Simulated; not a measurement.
# WTe2 (model structure, from the CdCl2 type, R-3m, No. 166): properties by level of theory

```
level (code)         lattice parameter a (Å)  c axis length (Å)
-------------------  -----------------------  -----------------
PBE                           3.520                  …
PBEsol                            …             20.895
PBE-D3(BJ)                        …             20.566
```

In the relaxed PBE-D3(BJ) structure an interatomic distance lies near a switch of the dispersion term, which can move the cell at that level.

**Question.** Complete the blanks.

**Answer.** 
- PBE, c axis length (Å): 22.038
- PBEsol, lattice parameter a (Å): 3.448
- PBE-D3(BJ), lattice parameter a (Å): 3.452

The program's density-functional and Hartree–Fock values are scalar-relativistic unless marked +SOC, with PAW data made under PBE.

A model structure was made by putting elements into a prototype or built by hand; it is no filed structure, need not be a known phase, and can be a saddle point held by its symmetry.
